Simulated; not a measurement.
# A computed series for AlAs: alloy series

Base system: AlAs in the wurtzite structure (space group P6_3mc, No. 186; a = 4.0414 Å, c = 6.6438 Å; a model cell, its experimental status unchecked).

The other end (x = 1) is GaAs in the wurtzite structure (space group P6_3mc, No. 186; a model cell, its experimental status unchecked): 23.70 Å³/atom, gap 0.17 eV; this end may not be an ambient phase.

Ga replaces a fraction x of Al; each row is one arrangement (x, atoms in the cell, starting space group or random), fully relaxed.

Level of theory: plane-wave PAW DFT at the PBE level (unnamed code 420 eV), no SOC.

Notes on the quantities. mixing energy: against an end that may be hypothetical; bowing parameter b of this ordering: Eg = [1−x] Eg[0] + x Eg[1] − b x [1−x].

| case | mixing energy | bowing parameter b of this ordering | volume per atom |
|---|---|---|---|
| base | – | – | 23.49 Å³ |
| x(Ga) = 0.25, 8 atoms, P3m1 | +1 meV/atom | 1.7 eV | 23.55 Å³ |
| x(Ga) = 0.75, 8 atoms, Pm | +2 meV/atom | 0.5 eV | 23.65 Å³ |
| x(Ga) = 0.75, 8 atoms, P3m1 | +1 meV/atom | 0.7 eV | 23.65 Å³ |
| x(Ga) = 0.75, 8 atoms, Cm | +2 meV/atom | 0.6 eV | 23.65 Å³ |

These are small ordered cells, not random alloys; other orderings at the same x differ. No phonon test of stability was made. This is not the structure that AlAs has at room temperature and ambient pressure. This is not the structure that GaAs has at room temperature and ambient pressure. A zero or small gap of GaAs can be the functional's error rather than a property of the material.
